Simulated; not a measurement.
A working input for a (110) slab of CdO (cut from a parent of space group no. 225; 24 atoms in the cell) (DFT, PBE, plane waves, PAW files):

Input:
```yaml
crystal:
  lattice:
    - [4.801319, 0.000000, 0.000000]
    - [0.000000, 6.790091, 0.000000]
    - [0.000000, 0.000000, 24.347400]
  atoms:
    - { symbol: Cd, position: [0.000000, 0.625000, 0.397147] }
    - { symbol: Cd, position: [0.500000, 0.375000, 0.328577] }
    - { symbol: Cd, position: [0.500000, 0.875000, 0.328577] }
    - { symbol: Cd, position: [0.000000, 0.125000, 0.397147] }
    - { symbol: Cd, position: [0.000000, 0.125000, 0.534283] }
    - { symbol: Cd, position: [0.500000, 0.875000, 0.465717] }
    - { symbol: Cd, position: [0.500000, 0.375000, 0.465717] }
    - { symbol: Cd, position: [0.000000, 0.625000, 0.534283] }
    - { symbol: Cd, position: [0.000000, 0.625000, 0.671423] }
    - { symbol: Cd, position: [0.500000, 0.375000, 0.602853] }
    - { symbol: Cd, position: [0.500000, 0.875000, 0.602853] }
    - { symbol: Cd, position: [0.000000, 0.125000, 0.671423] }
    - { symbol: O, position: [0.000000, 0.875000, 0.328577] }
    - { symbol: O, position: [0.500000, 0.125000, 0.397147] }
    - { symbol: O, position: [0.500000, 0.625000, 0.397147] }
    - { symbol: O, position: [0.000000, 0.375000, 0.328577] }
    - { symbol: O, position: [0.000000, 0.375000, 0.465717] }
    - { symbol: O, position: [0.500000, 0.625000, 0.534283] }
    - { symbol: O, position: [0.500000, 0.125000, 0.534283] }
    - { symbol: O, position: [0.000000, 0.875000, 0.465717] }
    - { symbol: O, position: [0.000000, 0.875000, 0.602853] }
    - { symbol: O, position: [0.500000, 0.125000, 0.671423] }
    - { symbol: O, position: [0.500000, 0.625000, 0.671423] }
    - { symbol: O, position: [0.000000, 0.375000, 0.602853] }
kpoints:
  mp_grid: { grid: [5, 4, 1] }
hamiltonian:
  xc: pbe
  pseudopotentials: { paw: { folder: ./paw }, kind: paw }
scf:
  occupations: { method: fermi_dirac, width: 0.0073 Ry }
output:
  forces: true
  eigenvalues: true
  stress: true
```

The run converged in 10 iterations: free energy E − TS (on the zero of these files) -105853.1489 eV; Fermi level (on the code's own zero) 2.05 eV; pressure averaged over the cell with its vacuum -2.03 GPa; largest force (vector length) 0.825 eV/Å. Each of these slips is then made, one at a time:

(1)
```diff
-  mp_grid: { grid: [5, 4, 1] }
+  mp_grid: { grid: [1, 1, 1] }
-  occupations: { method: fermi_dirac, width: 0.0073 Ry }
+  occupations: { method: fermi_dirac, width: 0.0001 Ry }
```

(2)
```diff
-  occupations: { method: fermi_dirac, width: 0.0073 Ry }
+  occupations: { method: mp, width: 0.0073 Ry }
```

(3)
```diff
+  convergence: { dr2_threshold: 1.0e-02 eV }
```

Problem. What happens in each case?

Solution. 
(1) A very narrow smearing on a coarse mesh, in a slab that PBE makes metallic. The run converged in 14 iterations without an error; against the sound input the free energy falls by 36.6 meV/atom and the largest force goes from 0.825 to 1.425 eV/Å.

(2) A value that the program does not know. The program stopped before any SCF iteration.
```
Error: YAML parse error: error: line 37 column 26: unknown occupation method `mp` (expected fermi_dirac | gaussian | methfessel_paxton | cold | fixed | tetrahedron | tetrahedron_uncorrected | explicit)
  --> <input>:37:26
   |
35 |   pseudopotentials: { paw: { folder: ./paw }, kind: paw }
36 | scf:
37 |   occupations: { method: mp, width: 0.0073 R [...]
```

(3) A convergence threshold that is too loose. The run converged in 6 iterations, and against the sound input the free energy is nearly the same (within 1 meV/atom) and the largest force moves little (0.825 to 0.826 eV/Å).

The starting cell comes from a database of computed structures (which also holds hypothetical and non-ambient phases and stackings), without a prior relaxation at this level. The slab is cut from that crystal, and its faces are unrelaxed. Its lattice was rescaled in the plane by a random factor within 2.5 % of one. Spin polarisation is off, though cut faces can carry moments; the slab shows no gap in PBE, which underestimates gaps (bulk CdO is a semiconductor).

Left out of this page: 3 runs of the series outside the window shown, repeating another row's setting, or not comparable.
